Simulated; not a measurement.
Consider TiAl (space group P4/mmm, No. 123; a = 2.813 Å, c = 4.062 Å; relaxed with 0.1 eV smearing). Axes: x, y, z lie along a, b, c of the conventional cell.

All numbers come from r2SCAN, PAW, 500 eV (spin-orbit coupling left out).

Strains are applied to the cell with its other lengths and angles held fixed, and any free atomic positions relax.

One change was made to it. Results:

| quantity | base | after |
|---|---|---|
| energy relative to the base (free energy F) | 0 meV/atom | +2.5 meV/atom |

Task: Which of these changes matches the shift in energy?
A. uniaxial strain ε_xx = −3.00 %
B. uniaxial strain ε_xx = −0.50 %
C. uniaxial strain ε_xx = −1.50 %
D. uniaxial strain ε_xx = −1.00 %

Result: C, uniaxial strain ε_xx = −1.50 %. For comparison, the energy relative to the base in the other runs: uniaxial strain ε_xx = −3.00 % gives +10 meV/atom; uniaxial strain ε_xx = −0.50 % gives +0.3 meV/atom; uniaxial strain ε_xx = −1.00 % gives +1.1 meV/atom.

Whether these cells are dynamically stable was not tested. All final runs are without spin polarisation.
